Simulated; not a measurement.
A structure of Mg(S,Se) alloy cell Mg8S5Se3 (wurtzite start) off equilibrium:

```
CELL_PARAMETERS angstrom
      8.24242     0.00014     0.00006
      0.00012     7.13683    -0.00029
      0.00005    -0.00027     6.66059
ATOMIC_POSITIONS crystal
  Mg 0.99889 0.33492 0.00145
  Mg 0.50116 0.31543 0.98517
  Mg 0.23648 0.84067 0.98551
  Mg 0.76308 0.84154 0.00529
  Mg 0.23703 0.17605 0.51054
  Mg 0.76296 0.15860 0.50616
  Mg 0.51158 0.67547 0.49126
  Mg 0.98796 0.65688 0.50650
  S  0.99704 0.33455 0.37476
  Se 0.50278 0.32833 0.37726
  Se 0.24451 0.83415 0.37720
  S  0.75656 0.83645 0.37523
  S  0.24447 0.16995 0.87854
  S  0.75571 0.16547 0.87655
  Se 0.50260 0.66859 0.88008
  S  0.99717 0.66296 0.87651
```

Method: PBE (plane waves to 420 eV, PAW). Spin–orbit coupling is left out. Its k-point mesh 3×4×4, Fermi–Dirac width 0.01 eV.

Task: What forces act on the atoms (eV/Å, in the order given), and what is the pressure?

Result: 
```tsv
atom	Fx	Fy	Fz
Mg1	0.003	0.061	0.042
Mg2	-0.002	0.230	0.115
Mg3	0.211	-0.138	0.088
Mg4	-0.182	-0.139	-0.062
Mg5	0.196	-0.085	-0.191
Mg6	-0.176	0.070	-0.105
Mg7	-0.155	-0.067	-0.028
Mg8	0.175	0.096	-0.109
S9	-0.059	-0.001	0.056
Se10	0.047	-0.044	0.029
Se11	-0.110	0.033	0.023
S12	0.070	-0.001	0.055
S13	-0.128	0.030	0.014
S14	0.133	-0.038	0.035
Se15	0.036	0.026	0.004
S16	-0.058	-0.034	0.031
```

Pressure: -0.05 GPa.
